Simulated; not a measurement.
ZnO-ML on MoS2 (MoS2 trigonal-prismatic (1H); the planes next to the gap being S below and O/Zn above; facing O atop S, held by symmetry; ZnO-ML a predicted or substrate-bound sheet, here free; layers strained to one cell), space group P3m1.

```
CELL_PARAMETERS angstrom
      3.15398     0.00000     0.00000
     -1.57699     2.73143     0.00000
      0.00000     0.00000    24.47000
ATOMIC_POSITIONS crystal
  S  0.66667 0.33333 0.35096
  Mo 0.33333 0.66667 0.41524
  S  0.66667 0.33333 0.47953
  Zn 0.33333 0.66667 0.65661
  O  0.66667 0.33333 0.65672
```

Level of theory: PBE (plane waves to 420 eV, PAW). Scalar-relativistic, without spin–orbit coupling; the runs are not spin-polarised; PBE gaps are too small against experiment. Its k-point mesh 12×12×1, Fermi–Dirac width 0.01 eV. A dipole correction is on.

Task: List the levels next to the gap at Γ of this cell's own (folded) zone, from the top of the valence band (the table ends after a fixed count of bands, which can cut a degenerate set).

Result: 
```csv
band,E − E_v (eV)
v4,-2.615
v3,-1.290
v2,0.000
v1,0.000
c1,1.645
c2,1.645
c3,1.695
c4,1.867
```
